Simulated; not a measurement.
A 73-atom cell of O interstitial in alpha quartz, charge −1, off equilibrium (a step of a relaxation). These are PBE, PAW (plane waves to 420 eV) values and carry that method's errors. 2×2×2 Γ-centred k-points, spin-polarised from a moment of 1 μB. The relaxation began from the geometry relaxed at the charge before, with small random moves. Other starts of this defect can end lower.

```
73
Lattice="10.042 0.000 0.000 -5.021 8.697 0.000 0.000 0.000 11.019" Properties=species:S:1:pos:R:3 pbc="T T T"
Si    -1.156     1.964     1.921
Si     2.949     0.471     3.944
Si     1.214     2.138    -0.043
O     -1.014     3.153     3.012
O      0.287     1.728     1.228
O      1.591     1.107     4.617
O      0.972     3.721     4.703
O      3.273     0.961     2.384
O      2.689     2.638     0.446
Si    -1.569     2.109     7.105
Si     2.386    -0.091     9.216
Si     1.229     2.364     5.589
O     -1.355     3.350     8.217
O     -0.092     1.944     6.423
O      1.325     0.853     9.997
O      0.505     3.348    10.163
O      3.284     0.751     8.206
O      2.401     2.792     6.689
Si    -3.552     6.759     2.071
Si    -0.019     4.290     3.614
Si    -1.197     6.559     0.015
O     -3.131     7.884     3.133
O     -2.269     6.207     1.167
O     -0.950     5.433     4.299
O     -1.375     7.965     4.792
O      0.870     4.898     2.383
O      0.293     6.790     0.639
Si    -3.630     6.341     7.247
Si    -0.316     4.230     9.090
Si    -1.038     6.575     5.438
O     -3.491     7.484     8.399
O     -2.192     6.082     6.545
O     -1.162     5.349     9.929
O     -1.615     7.926    10.262
O      0.809     4.970     8.171
O      0.361     6.715     6.245
Si     3.761     2.324     1.637
Si     7.432    -0.158     3.700
Si     6.420     2.242    -0.042
O      3.924     3.689     2.475
O      5.240     1.909     1.003
O      6.303     0.828     4.355
O      5.753     3.535     4.547
O      8.379     0.596     2.626
O      7.822     2.417     0.772
Si     3.692     2.209     7.537
Si     7.482    -0.027     9.164
Si     5.611     2.049     5.267
O      3.912     3.345     8.737
O      5.044     2.040     6.829
O      6.500     1.010     9.929
O      6.142     3.633    10.188
O      8.314     0.729     8.007
O      7.348     2.304     6.045
Si     1.387     6.306     1.739
Si     4.873     4.450     3.525
Si     4.033     6.740     0.086
O      1.549     7.391     2.933
O      2.828     6.133     1.008
O      3.854     5.364     4.474
O      3.306     7.887     4.881
O      5.907     5.405     2.747
O      5.316     7.196     0.963
Si     1.379     6.306     7.436
Si     5.077     4.370     9.207
Si     3.833     6.522     5.559
O      1.511     7.499     8.532
O      2.857     6.049     6.798
O      4.380     5.579    10.025
O      3.488     8.035    10.268
O      5.894     4.970     7.949
O      5.312     6.809     6.162
O      4.070     1.717     4.582
```

Question: Which atoms (counted from 1) feel the largest forces, and how much energy is released by the end of this relaxation?

Answer: 
```tsv
atom	Fx	Fy	Fz	size (eV/Å)
Si46	-3.79	0.76	2.57	4.64
O50	2.51	-0.60	-1.98	3.26
Si48	2.23	0.24	-0.36	2.27
Si10	1.39	-0.07	1.49	2.04
Si30	-0.73	-1.24	1.37	1.99
Si56	0.10	0.75	1.76	1.91
```
Relaxation lowers the energy by 1.14 eV.
